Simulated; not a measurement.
```yaml
crystal:
  lattice:
    - [0.00000, 4.48934, 4.48514]
    - [4.48514, 0.00000, 4.48514]
    - [4.48514, 4.48934, 0.00000]
  atoms:
    - { symbol: Nb, position: [0.00000, 0.00000, 0.00000] }
    - { symbol: Hf, position: [0.00000, 0.00000, 0.50000] }
    - { symbol: Nb, position: [0.00000, 0.50000, 0.00000] }
    - { symbol: Hf, position: [0.00000, 0.50000, 0.50000] }
    - { symbol: Hf, position: [0.50000, 0.00000, 0.00000] }
    - { symbol: Nb, position: [0.50000, 0.00000, 0.50000] }
    - { symbol: Hf, position: [0.50000, 0.50000, 0.00000] }
    - { symbol: Nb, position: [0.50000, 0.50000, 0.50000] }
    - { symbol: N, position: [0.25000, 0.25000, 0.25000] }
    - { symbol: N, position: [0.25000, 0.25000, 0.75000] }
    - { symbol: N, position: [0.25000, 0.75000, 0.25000] }
    - { symbol: N, position: [0.25000, 0.75000, 0.75000] }
    - { symbol: N, position: [0.75000, 0.25000, 0.25000] }
    - { symbol: N, position: [0.75000, 0.25000, 0.75000] }
    - { symbol: N, position: [0.75000, 0.75000, 0.25000] }
    - { symbol: N, position: [0.75000, 0.75000, 0.75000] }
```

The mixing enthalpy is taken against the end members in the rock salt type (which need not be the stable form of NbN), relaxed in the same cell and mesh, with NbN held in the symmetric form, which may not be a minimum.

These are PBE (plane waves to 420 eV, PAW) values and carry that method's errors. No spin–orbit coupling; the runs are not spin-polarised. Its k-point mesh 5×5×5, Fermi–Dirac width 0.05 eV.

Q: Give the composition and order of this alloy cell, and its volume, bond lengths and mixing enthalpy.

A: A 16-atom cell of (Hf,Nb)N started in the rock salt structure, site fractions Hf 0.500, Nb 0.500, short-range order -0.33 in the first shell of the mixed sites (0 is random, a negative value favours unlike neighbours), space group P4/mmm at the end, an ordered arrangement that its symmetry holds.
- volume per atom: 11.29 Å³
- N–Nb bonds: 2.243 Å on average, from 2.243 to 2.245 (24)
- Hf–N bonds: 2.243 Å on average, from 2.243 to 2.245 (24)
- mixing enthalpy per site of the mixed sublattice: -4 meV
- departure of the mean lattice parameter from Vegard's line: under 0.15 %, inside the noise of the relaxations
